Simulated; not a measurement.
## Response to strain in KZnF3

The parent structure is KZnF₃ in the cubic perovskite structure (space group Pm-3m, No. 221).

```xyz
5
Lattice="4.1275 0.0000 0.0000 0.0000 4.1275 0.0000 0.0000 0.0000 4.1275" Properties=species:S:1:pos:R:3 pbc="T T T"
K      0.0000     0.0000     0.0000
Zn     2.0637     2.0637     2.0637
F      2.0637     0.0000     2.0637
F      0.0000     2.0637     2.0637
F      2.0637     2.0637     0.0000
```

Strains are applied to the cell and any free atomic positions relax.

The values are results of PBE/PAW, no spin-orbit coupling, not measurements.

Notes on the quantities. energy relative to the base: free energy F.

```tsv
isotropic strain (%)	energy relative to the base (meV/atom)
0	0.0
0.6	1.0
1.2	3.8
1.8	8.3
2.4	?
3	22.3
```

Q: Fit ΔE = Aε² + Bε³ (ε in %) to the rows shown and predict the withheld row.

A: Least squares on the printed values gives A = 2.71 and B = -0.078 meV/atom (largest residual 0.0 meV/atom); this predicts 14.5 meV/atom, and the run gives 14.6 meV/atom, in agreement.

Whether these cells are dynamically stable was not tested. Many cubic perovskites are stable only at high temperature; tilts and polar distortions were not tested.
